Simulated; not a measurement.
**BaTiO3 under a change: Ti on a Ba site (antisite), symmetric start**

Consider a 20-atom supercell of BaTiO3 (space group P4mm, No. 99; a = 3.972 Å, c = 4.113 Å) at its relaxed geometry.

One thing is altered: a neutral Ti on a Ba site (antisite), symmetric start, atoms relaxed at fixed cell.

All numbers come from r2SCAN (PAW, spin-orbit coupling left out). k-mesh 4×4×4 (Γ-centred); smearing 0.01 eV (Fermi–Dirac).

- Pressure: 0.6 GPa (base 0.0 GPa)
- Gap of the supercell: zero (base 2.23 eV)
- Total moment of the cell: 2.0 μB
- Energy gained by relaxation: 2.16 eV
- Shift of the substituted atom off its lattice site, relative to the median shift of all atoms: 1.14 Å

Final structure:

```yaml
crystal:
  lattice:
    - [3.97219, -3.97219, -4.11302]
    - [-3.97219, 3.97219, -4.11302]
    - [3.97219, 3.97219, 4.11302]
  atoms:
    - { symbol: Ti, position: [0.51752, 0.51752, 0.48403] }
    - { symbol: Ti, position: [0.03348, 0.03348, 0.51597] }
    - { symbol: Ti, position: [0.03348, 0.51752, 0.00000] }
    - { symbol: Ti, position: [0.51752, 0.03348, 0.00000] }
    - { symbol: Ti, position: [0.90028, 0.90028, 0.00000] }
    - { symbol: Ba, position: [0.51996, 0.51996, 0.00000] }
    - { symbol: Ba, position: [0.53844, 0.03844, 0.50000] }
    - { symbol: Ba, position: [0.03844, 0.53844, 0.50000] }
    - { symbol: O, position: [0.31301, 0.31301, 0.51014] }
    - { symbol: O, position: [0.80287, 0.80287, 0.48986] }
    - { symbol: O, position: [0.80287, 0.31301, 0.00000] }
    - { symbol: O, position: [0.31301, 0.80287, 0.00000] }
    - { symbol: O, position: [0.55855, 0.29977, 0.25879] }
    - { symbol: O, position: [0.04580, 0.81451, 0.23128] }
    - { symbol: O, position: [0.04098, 0.29977, 0.74121] }
    - { symbol: O, position: [0.58323, 0.81451, 0.76872] }
    - { symbol: O, position: [0.29977, 0.55855, 0.25879] }
    - { symbol: O, position: [0.81451, 0.04580, 0.23128] }
    - { symbol: O, position: [0.81451, 0.58323, 0.76872] }
    - { symbol: O, position: [0.29977, 0.04098, 0.74121] }
```

Other magnetic orders, which the real material may have, were not ruled out. The cell is small, so the values are those of an ordered compound at a high defect concentration; dilute-limit values will differ. The defect started on the symmetric site and kept its symmetry, so it may sit on a saddle. No Hubbard U is applied, and correlation can decide whether such a compound is a metal. Spin-polarised in the final run: Ti on a Ba site (antisite); the other runs are not. Gaps under 0.05 eV are given as zero. The defect cell is spin-polarised and ends with 2.0 μB.
